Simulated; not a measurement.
## SnTe: response to strain

The parent structure is SnTe in the rock salt structure (space group Fm-3m, No. 225; a = 6.409 Å).

Strains are applied to the cell and any free atomic positions relax.

All numbers come from PBE (PAW, spin-orbit coupling left out).

Question: Which of these has the smallest band gap?
A) isotropic strain +1.50 %
B) isotropic strain +3.00 %
C) isotropic strain −0.50 %
D) isotropic strain +1.00 %
E) isotropic strain +0.50 %

Answer: C, isotropic strain −0.50 %. Computed: isotropic strain +0.50 %: 0.09 eV; isotropic strain +3.00 %: 0.28 eV; isotropic strain −0.50 %: 0.01 eV; isotropic strain +1.50 %: 0.17 eV; isotropic strain +1.00 %: 0.13 eV

Spin-orbit coupling, missing from these scalar runs, matters here: it inverts the band edges of rock salt SnTe at L, so the order of these small gaps under strain holds only without it and can reverse once it is included. Stability against distortions was not tested. The final runs are not spin-polarised. The small gap of SnTe can change with the level of theory.
